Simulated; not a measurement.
NbSi2 under a change: pressure 50 GPa

Start from NbSi₂ (space group P6_422, No. 181; a = 4.810 Å, c = 6.618 Å).

One thing is altered: cell and atoms relaxed at a pressure of 50 GPa.

Calculations: PBE (plane waves to 420 eV, PAW, scalar-relativistic without spin-orbit coupling), earlier PAW set. Γ-centred 11×11×7 mesh, Fermi–Dirac width 0.05 eV.

The lattice parameter a falls by 31.96 pm to 449.1 pm and the c/a ratio goes up by 0.021 to 1.397. The shortest interatomic distance drops by 14.05 pm, from 257.5 pm to 243.4 pm and the band gap remains zero.

Load acts through the strain it causes; cell and atoms are relaxed under it. No phonon test of stability was made. Competing high-pressure phases were not computed. All final runs are without spin polarisation. An odd electron count without spin: NbSi2.

The program is a first-principles code.
